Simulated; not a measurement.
A junction of BP and GaN (zinc blende or diamond type) with the (110) plane, the lattice of BP, plain interfaces has a valence offset of -2.04 eV and a conduction offset of -1.26 eV (GaN less BP; cell of 7/7 layers).

Plane-wave PAW runs of the program at 420 eV without spin–orbit coupling: superlattices relaxed at PBE give the line-up of the potential, and HSE06 the edges of the strained bulks, on coarser meshes and at the points of PBE's edges. Conduction edges are the lowest valleys, and lattices are PBE's, which mostly lie over measured ones. Materials are held in the type named, stable or not, and perovskites are cubic and untilted by symmetry.

The pair is picked from cases where an offset moves by 0.05 eV or more.

Question: How do they change on going to the lattice of SiC, all else kept?

Answer: The valence offset moves by -0.13 eV to -2.17 eV, and the conduction offset moves by +0.81 eV to -0.45 eV.
